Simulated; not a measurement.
Consider a (110) superlattice of 7 layers of BaSe and 7 of KBr (both in the rock salt type), in-plane lattice that of BaSe; the cell holds Ba7Se7K7Br7. Offsets are the edge of KBr less that of BaSe.

The numbers are results of PBE (plane waves to 420 eV, PAW), not measurements. Spin–orbit coupling is left out; PBE gaps are too small against experiment. Its k-point mesh 5×4×1, Fermi–Dirac width 0.01 eV.

Task: Predict its period, gap and band alignment.

Result: The period is 33.19 Å. The in-plane lattice vector is 4.707 Å. The strain of bulk KBr held on this lattice, in plane and along the normal comes out as -0.67 %, then +0.60 %. The PBE gap of the superlattice over the mesh and listed points off it is 2.05 eV, the valence offset, KBr less BaSe (PBE) comes out as -1.84 eV and the conduction offset, KBr less BaSe (PBE) is +0.46 eV. The alignment (PBE) is type I (straddling).
